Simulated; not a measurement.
## (SrZrO3)4/(KNbO3)6 cubic perovskite (001) superlattice on KNbO3 (SrZrO3 and KNbO3 held in this type, which need not be the stable form; untilted, as the cell's symmetry holds it, where a distortion can lie lower; ending in P4mm with a mean c/a of 1.05, so no longer cubic)

A (001) superlattice of 4 unit cells of SrZrO3 and 6 of KNbO3 (both in the cubic perovskite type), in-plane lattice that of KNbO3; the cell holds Sr4O30Zr4K6Nb6 (SrZrO3 and KNbO3 held in this type, which need not be the stable form; untilted, as the cell's symmetry holds it, where a distortion can lie lower; ending in P4mm with a mean c/a of 1.05, so no longer cubic).

Method: PBE (plane waves to 420 eV, PAW). No spin–orbit coupling; the runs are not spin-polarised. Its k-point mesh 9×9×1, Fermi–Dirac width 0.05 eV.

```
Property                                                                                                                                                                                Result
-------------------------------------------------------------------------  -------------------------------------------------------------------------------------------------------------------
period                                                                                                                                                                                 42.42 Å
in-plane lattice vector                                                                                                                                                                4.026 Å
strain of bulk SrZrO3 held on this lattice, in plane and along the normal                                                                                                -3.49 %, then +1.84 %
band offsets                                                               not given, since the middle of a layer isn't like its bulk (the averaged potential bends, or planes rumple or pair)
```

```xyz
50
Lattice="4.0264 0.0000 0.0000 0.0000 4.0264 0.0000 0.0000 0.0000 42.4153" Properties=species:S:1:pos:R:3 pbc="T T T"
Sr     0.0000     0.0000    -0.0160
O      2.0132     2.0132    -0.4268
Zr     2.0132     2.0132     2.0742
O      2.0132     0.0000     1.6196
O      0.0000     2.0132     1.6196
Sr     0.0000     0.0000     4.5930
O      2.0132     2.0132     4.0429
Zr     2.0132     2.0132     6.6140
O      2.0132     0.0000     6.1798
O      0.0000     2.0132     6.1798
Sr     0.0000     0.0000     9.1314
O      2.0132     2.0132     8.5829
Zr     2.0132     2.0132    11.1541
O      2.0132     0.0000    10.7197
O      0.0000     2.0132    10.7197
Sr     0.0000     0.0000    13.6614
O      2.0132     2.0132    13.1215
Zr     2.0132     2.0132    15.6864
O      2.0132     0.0000    15.2414
O      0.0000     2.0132    15.2414
K      0.0000     0.0000    17.7879
O      2.0132     2.0132    17.6738
Nb     2.0132     2.0132    19.7998
O      2.0132     0.0000    19.7122
O      0.0000     2.0132    19.7122
K      0.0000     0.0000    21.7878
O      2.0132     2.0132    21.7203
Nb     2.0132     2.0132    23.8639
O      2.0132     0.0000    23.7690
O      0.0000     2.0132    23.7690
K      0.0000     0.0000    25.8387
O      2.0132     2.0132    25.7793
Nb     2.0132     2.0132    27.9236
O      2.0132     0.0000    27.8278
O      0.0000     2.0132    27.8278
K      0.0000     0.0000    29.8970
O      2.0132     2.0132    29.8384
Nb     2.0132     2.0132    31.9828
O      2.0132     0.0000    31.8871
O      0.0000     2.0132    31.8871
K      0.0000     0.0000    33.9561
O      2.0132     2.0132    33.8974
Nb     2.0132     2.0132    36.0437
O      2.0132     0.0000    35.9490
O      0.0000     2.0132    35.9490
K      0.0000     0.0000    38.0198
O      2.0132     2.0132    37.9573
Nb     2.0132     2.0132    40.1234
O      2.0132     0.0000    40.0588
O      0.0000     2.0132    40.0588
```
